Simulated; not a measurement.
Adsorption energy and surface dipole of F on the 1x1 (001) (indexed on the two-atom tetragonal cell) surface of TiAl (cut with top plane Al), one in a 2x2 cell, started at the site 'bridge Al-Al (span 2.8 Å)', worked from the runs' numbers; total energies count from the potentials' own zero.

Method: r2SCAN, at the PBE geometry (plane waves to 500 eV, PAW).

Set-up: 21 atoms, 7.9 Å thick at the start under the adsorbate (thin: gaps and levels are the slab's own); mesh 5x5x1; 0.1 eV smearing; dipole correction on; single point; on the structure that PBE left under its start's symmetry; no spin, no spin-orbit, no U, no dispersion correction. At the end it is bonded to 2 Al. In PBE it is, or lies within 0.03 eV of, the lowest of the starts that converged; the order may differ at this level.

```tsv
quantity	value
slab with the adsorbate	-27333.376 eV
clean slab, same cell and mesh	-26521.816 eV
reference, ½ F2(g)	-806.853 eV
area of the cell	31.93 Å²
change of the step from the bottom to the top vacuum level	0.003 eV
```

### Question
What is the adsorption energy against this reference?

### Answer
E(slab + adsorbate) − E(slab) − E(reference) = -4.71 eV, so in this state the adsorbate is more stable than in the reference, at a coverage of 3.13 a nm².
